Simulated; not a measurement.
## PBE against r2SCAN: Mg2Si, pressure 22.5 GPa

Base system: Mg₂Si (space group Fm-3m, No. 225; a = 6.364 Å).

(Cell as relaxed with PBE.)

Levels (PAW, earlier PAW set): PBE (420 eV, no SOC); r2SCAN (500 eV, no spin-orbit coupling).

Each level relaxes its own structure.

| base | PBE | r2SCAN |
|---|---|---|
| volume per atom | 21.48 Å³ | 21.23 Å³ |
| lattice parameter a | 6.364 Å | 6.340 Å |
| band gap | 0.22 eV | 0.45 eV |

It is then changed as follows: cell and atoms relaxed at a pressure of 22.5 GPa.

```csv
quantity,PBE,r2SCAN
shortest interatomic distance,2.533 Å,2.533 Å
band gap,zero,0.11 eV
```

They disagree on the band gap; the two agree on the shortest interatomic distance. Neither level is exact; r2SCAN is the comparison here, not a measurement.

The mesh was chosen for an insulator and is coarse for the gapless case. Load acts through the strain it causes; cell and atoms are relaxed under it. Whether these cells are dynamically stable was not tested. Competing high-pressure phases were not computed. All final runs are without spin polarisation. A zero or small gap of Mg2Si and Mg2Si under pressure 22.5 GPa can be the functional's error rather than a property of the material.
